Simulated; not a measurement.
What W → B does to WO2

Start from WO₂ in the rutile structure (space group P4_2/mnm, No. 136; a = 4.955 Å, c = 2.671 Å).

Perturbation: full substitution W → B; the structure is relaxed again.

Level of theory: PBEsol (PAW, scalar-relativistic without spin-orbit coupling). k-mesh 12×12×19 (Γ-centred); smearing 0.05 eV (Fermi–Dirac), for the changed cell.

Volume per atom: 6.37 Å³ (base 10.93 Å³)
Density: 3.72 g/cm³ (base 10.93 g/cm³)
Lattice parameter a: 3.986 Å (base 4.955 Å)
c/a ratio: 0.603 (base 0.539)
Space group: P4_2/mnm (No. 136) (base P4_2/mnm (No. 136))
Band gap: zero (base zero)

Stability against distortions was not tested. As relaxed here, BO2 is a hypothetical phase, not in the database extracts checked. No Hubbard U is applied, and correlation can decide whether such a compound is a metal. The base started in a six-atom P2_1/c cell and relaxed to P4_2/mnm at this level. This is not the known monoclinic WO2, also P2_1/c, whose W atoms pair up along the rutile c axis: that needs a doubled cell, which was not run. The final runs are not spin-polarised.
